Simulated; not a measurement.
What Mo on a S site (antisite), symmetric start does to MoS2

Take a 9-atom supercell of MoS$_{2}$ in the 3R-MoS2 type structure (space group R3m, No. 160; a = 3.175 Å, c = 18.586 Å (hexagonal axes); layered, stacked along the Cartesian z axis) at its relaxed geometry as the base.

Modification: one S atom is replaced by Mo, atoms relaxed at fixed cell.

Method: r2SCAN+rVV10, no SOC, earlier PAW set. k-mesh 4×5×5 (Γ-centred); smearing 0.01 eV (Fermi–Dirac).

| quantity | base | changed | shift |
|---|---|---|---|
| energy gained by relaxation | – | 1.21 eV | – |
| largest displacement of a host atom from its site in the perfect cell, common shift of the host atoms taken out | – | 0.08 Å | – |

Other magnetic orders, which the real material may have, were not ruled out. In so small a cell the defect repeats every few ångströms: this is an ordered compound, not a dilute defect. The mesh was chosen for an insulator and is coarse for the gapless case. The added Mo started on the S site and moved off its threefold axis; the cell kept the mirror plane it started with (space group Cm), so it may sit on a saddle. The moment sits mostly on the added Mo (1.7 μB); another magnetic solution may exist. The defect cell is spin-polarised and ends with 2.0 μB.
